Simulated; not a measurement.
**Step by step: energy of the reaction between neutral defects in BP (zinc blende, F-43m)**

Subject: the energy of the reaction between neutral defects in BP (zinc blende, F-43m). Reaction: cell B + 1/2 H2 (gas) → cell A. A negative value means that the right-hand side lies lower.

A: a supercell of 64 sites of BP (zinc blende, F-43m) with Be on a B site (1 H at 1.37 Å and 4 P at 2.01–2.26 Å); H off the lattice sites (1 Be at 1.37 Å and 1 P at 1.56 Å); the closest two of these centres are 1.4 Å apart; spin state with PBE: run without spin.

B: a supercell of 64 sites of BP (zinc blende, F-43m) with Be on a B site (4 P at 2.04 Å); an odd number of electrons; spin state with PBE: no moments.

Method: PAW, neutral cells at 0 K with nuclei at rest, on structures from PBE. The program runs with its default PAW set. Other levels take these structures. The lattices are those relaxed with PBE, so at other levels the solids can be strained. Larger cells are relaxed from a start prepared with the learned potential CHGNet, on a coarser mesh till forces fall under 0.03 eV/Å, which some starts already meet. A dispersion term (D3(BJ), or D4 for r2SCAN) was computed beside these levels and is taken off wherever the name lacks it. The PAW files were made for PBE and serve at the other functionals too. Space groups of crystals are read within 0.01 Å. Cell A has symmetry Cm within 0.02 Å and got no random move, so less symmetric positions, which may lie lower, weren't tried.

Total energies of the cells in eV, at zero smearing width. They compare only within one column; the weights balance every element.

| cell | atoms | weight | r2SCAN |
|---|---|---|---|
| A: BP:Be_B + H_i | 65 | +1 | -29284.49817 |
| B: BP:Be_B | 64 | −1 | -29269.39901 |
| H2 (gas) | 2 | −1/2 | -31.88989 |

r2SCAN: (-29284.49817) − (-29269.39901) − 1/2 × (-31.88989) = 0.846 eV.

What follows from the r2SCAN value: Per mole of the reaction as written, 0.846 eV × 96.485 = 81.6 kJ.
